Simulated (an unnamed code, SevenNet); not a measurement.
## SrO2 (I4/mmm, No. 139; cell taken from a computed entry): c axis length by level of theory

No measured value is used here.

```tsv
level (code)	value (Å)
SevenNet-0	6.793
LDA (unnamed code)	6.462
PBE (unnamed code)	___
PBE-D3(BJ) (unnamed code)	___
PBE-D4 (unnamed code)	6.725
r²SCAN (unnamed code)	6.673
r²SCAN-D4 (unnamed code)	6.651
r²SCAN+rVV10 (unnamed code)	___
HSE06 (unnamed code)	6.698
```

Problem. Fill in the missing entries.

Solution. 
- PBE (unnamed code), value (Å): 6.814
- PBE-D3(BJ) (unnamed code), value (Å): 6.706
- r²SCAN+rVV10 (unnamed code), value (Å): 6.626

SevenNet-0, LDA, PBE, PBE-D3(BJ), PBE-D4, r²SCAN, r²SCAN-D4, r²SCAN+rVV10, HSE06: the relaxation could not lower the start's symmetry, so the cell can be a saddle point above a distorted one. K meshes differ between the levels. The unnamed code's density-functional and Hartree–Fock values are scalar-relativistic unless marked +SOC, with PAW data made under PBE.

Machine-learned potentials (SevenNet-0) are trained on DFT data: a solid inside that data is no test of them.
